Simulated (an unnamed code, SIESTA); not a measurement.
**Ga2HgTe4 (I-4, 7 atoms in the cell) computed with different codes at matched settings**

Self-consistent single point.

```
Ga2HgTe4
1.0
   -3.10161     3.10161     5.95895
    3.10161    -3.10161     5.95895
    3.10161     3.10161    -5.95895
Ga Hg Te
2 1 4
Direct
  0.50000   0.50000   0.00000
  0.25000   0.75000   0.50000
  0.00000   0.00000   0.00000
  0.60794   0.13692   0.02048
  0.86308   0.88356   0.47102
  0.11644   0.58746   0.97952
  0.41254   0.39206   0.52898
```

Shared settings, as the unnamed code writes them: kpoints.mp_grid.grid = 3 3 3; magnetization.spin_orbit = true; scf.occupations.method = fermi_dirac; scf.occupations.width = 0.01 eV. Potentials and cutoffs stand in the table.

```json
[
 {"code": "SIESTA", "model": "GGA PBEsol with spin-orbit coupling, numerical atomic orbitals DZP, PseudoDojo PBEsol fully relativistic norm-conserving potentials (rewritten from UPF to PSML)", "pressure (GPa)": "–", "largest force (eV/Å)": "0.479", "gap on the mesh (eV)": "0.451", "cutoff": "grid 350 Ry"},
 {"code": "unnamed code", "model": "PBEsol with spin-orbit coupling, PAW files made with PBE", "pressure (GPa)": "-1.04", "largest force (eV/Å)": "0.126", "gap on the mesh (eV)": "0.403", "cutoff": "default"}
]
```

A dash marks a value that a program does not give, or that is left out as unsure.

Gaps are read on the mesh.

The spread over the programs that give each value: largest force within 0.353 eV/Å; gap on the mesh within 0.048 eV.

SIESTA uses small atom-centred bases, whose incompleteness enters pressures, forces and empty levels differently from a plane-wave cutoff.

The starting cell comes from a database of computed structures (which also holds hypothetical and non-ambient phases and stackings), without a prior relaxation at this level.

Keys are those of the unnamed code.
